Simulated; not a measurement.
Base system: PtS2 in the CdI2 type structure (space group P-3m1, No. 164; layered, stacked along the Cartesian z axis).

```xyz
3
Lattice="3.5836 0.0000 0.0000 -1.7918 3.1035 0.0000 0.0000 0.0000 4.6568" Properties=species:S:1:pos:R:3 pbc="T T T"
Pt     0.0000     0.0000     0.0000
S      1.7918     1.0345     1.2060
S      0.0000     2.0690     3.4508
```

Cartesian axes are those of the cell as printed.

The values are results of PBE-D3(BJ), no spin-orbit coupling, not measurements.

Modification: an isotropic linear strain of −3.00 %, atoms relaxed at fixed cell.

### Question
Predict the stress tensor and what it implies for the stiffness.

### Answer
Stress of the strained cell less that of the base (GPa, compression positive):
```
   11.8     0.0     0.0
    0.0    11.8     0.0
    0.0     0.0     4.6
```

Then B = −ΔP/(ΔV/V₀) with ΔV/V₀ = -0.0873 gives secant stiffness values (nonlinear terms included at this strain): B (at held cell shape, above the free-shape value) ≈ 108 GPa.

As a check, the harmonic strain energy −½ V₀ Δσ:ε is 46 meV/atom; the computed energy rise is 41 meV/atom.

Whether these cells are dynamically stable was not tested. The final runs are not spin-polarised.
